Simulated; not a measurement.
Take SiS2 (space group Ibam, No. 72; made of chains) as the base.

```yaml
crystal:
  lattice:
    - [-2.90154, 4.94591, 2.77276]
    - [2.90154, -4.94591, 2.77276]
    - [2.90154, 4.94591, -2.77276]
  atoms:
    - { symbol: S, position: [0.88521, 0.80033, 0.68554] }
    - { symbol: S, position: [0.38521, 0.69967, 0.08488] }
    - { symbol: S, position: [0.61479, 0.30033, 0.91512] }
    - { symbol: S, position: [0.11479, 0.19967, 0.31446] }
    - { symbol: Si, position: [0.75000, 0.75000, 0.00000] }
    - { symbol: Si, position: [0.25000, 0.25000, 0.00000] }
```

Cartesian axes are those of the cell as printed.

Method: r2SCAN (PAW, no spin-orbit coupling).

Before the change:

| Item | Value |
|---|---|
| Band gap | 3.31 eV |
| Gap character | indirect, Σ₀–Γ (22 % along) → k = (3/8, 3/8, -3/8) in the run's primitive reciprocal basis |

Modification: uniaxial strain ε_zz = +1.46 %, all other strain components held at zero, atoms relaxed at fixed cell.

### Question
Predict the new band gap.

### Answer
The band gap grows by 0.02 eV to 3.33 eV.

### Question
Predict the new stress.

### Answer
The stress (xx, yy, zz, yz, xz, xy; compression positive) is (0.02, -0.03, -1.84, 0.00, 0.00, 0.00) GPa.

### Question
How does this affect the gap character?

### Answer
The gap character stays indirect, Σ₀–Γ (22 % along) → k = (3/8, 3/8, -3/8) in the run's primitive reciprocal basis.

Gaps are Kohn–Sham eigenvalue differences; semilocal functionals usually give less than the measured gap. Whether these cells are dynamically stable was not tested. No dispersion term is included, though the crystal is made of layers, chains or molecules, so its spacings can come out too wide.
